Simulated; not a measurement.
The slab is beta-cristobalite SiO2(111) with single silanols, 2x2 cell, lowest Si atoms H-capped and held; cell 10.3 x 10.3 Å at 60°; in-plane lattice constant set by hand; about 7 Å thick over the host's atoms, 24 atoms held. The numbers are results of PBE-D3(BJ) (plane waves to 420 eV, PAW), not measurements. Sampling: 1x1x1 k points. The slab states were run without spin polarisation. A thicker slab, a larger cell or a denser mesh can move such energies by a tenth of an eV or more. Electronic energies at 0 K: ends relaxed, saddle points by climbing-image NEB or a search from the band's top, no zero-point energy. A partial Hessian shows a single imaginary mode at the top, within the atoms moved. The ends were relaxed from one prepared geometry each.

Structure at the top of the path for: TMG exchanges a ligand with a surface O-H group and alkane forms.

```xyz
69
Lattice="10.3238 0.0000 0.0000 5.1619 8.9406 0.0000 0.0000 0.0000 27.5000" Properties=species:S:1:pos:R:3 pbc="T T T"
Si    -0.0357     0.0328     7.6141
Si     2.5099     1.5812     6.6169
Si     2.5809     1.4901     3.4956
Si     5.1619     2.9802     2.4420
Si     2.2322     4.5675     7.6363
Si     4.8323     6.0173     6.6086
Si     5.1619     5.9604     3.4956
Si     7.7428     7.4505     2.4420
Si     5.1053     0.0996     7.6166
Si     7.6960     1.5551     6.6203
Si     7.7428     1.4901     3.4956
Si    10.3238     2.9802     2.4420
Si     7.4030     4.5377     7.6404
Si     9.9767     6.0537     6.6120
Si    10.3238     5.9604     3.4956
Si    12.9047     7.4505     2.4420
O     -0.0877    -1.3141     6.6995
O      1.4328     0.7456     7.5104
O     -1.1386     1.1334     7.1272
O      2.2923     3.1893     6.7730
O      2.3119     1.1639     5.0614
O      4.0156     1.1933     7.0913
O      4.0730     2.1128     3.3068
O      2.3798     0.1173     2.6396
O      1.5005     2.5880     2.9601
O      6.6608     2.5889     2.9669
O      4.9549     4.5891     2.6344
O      3.3312     5.6602     7.1295
O      0.7607     5.2635     7.5113
O      5.9127     5.1817     7.4923
O      4.9658     5.5736     5.0559
O      4.0700     7.0602     2.9968
O      6.6476     6.5825     3.2839
O      9.2331     7.0592     2.9923
O      6.5960     0.7338     7.4971
O      4.9797    -1.2702     6.7291
O      7.5103     3.1664     6.7568
O      7.5033     1.1436     5.0618
O      7.5407     0.1181     2.6366
O      9.2348     2.1128     3.3062
O     10.1178     4.5882     2.6380
O      8.4910     5.6355     7.1191
O     10.1404     5.6029     5.0645
O     11.8097     6.5825     3.2860
H      5.0208     2.6772     1.0038
H      7.6272     7.1549     1.0000
H     10.1785     2.6806     1.0034
H     12.7904     7.1517     1.0007
O     -0.2866    -0.4622     9.1545
H     -0.3683     0.2491     9.8132
O      7.6733     4.2132     9.2075
H      7.0718     4.1468    10.2338
O      2.4876     4.1430     9.2021
H      2.6872     4.8699     9.8086
O      4.9162    -0.2114     9.2161
H      4.0409    -0.5177     9.4922
Ga     8.8597     4.1211    10.8867
C      9.6228     2.3093    10.8475
H     10.4524     2.3069    10.1269
H     10.0069     1.9995    11.8273
H      8.8251     1.6238    10.5314
C      6.8051     4.0626    11.6650
H      6.0516     3.2836    11.4732
H      7.2580     3.7657    12.6277
H      6.3072     5.0249    11.8394
C      9.6744     5.8716    11.2195
H     10.3476     5.8379    12.0858
H     10.2605     6.1758    10.3428
H      8.9052     6.6305    11.4088
```

```
Quantity                                                                                                                               Value
----------------------------------------------------------------------------------------------------  --------------------------------------
Forward barrier                                                                                                                      0.68 eV
Backward barrier                                                                                                                     1.45 eV
Path length                                                                                                                           8.15 Å
Band iterations                                                                                                                           13
Movable images                                                                                                                             7
Barrier without the D3 term at these geometries                                                                                      0.67 eV
Highest plain CHGNet energy over the start along the first path, which was laid between the DFT ends                                 0.65 eV
Cost of this run                                                                                      about 80 core-minutes (a rough figure)
```

Here TMG is trimethylgallium. The cristobalite slab is an idealised model of a hydroxylated silica surface, not a relaxed bulk phase.
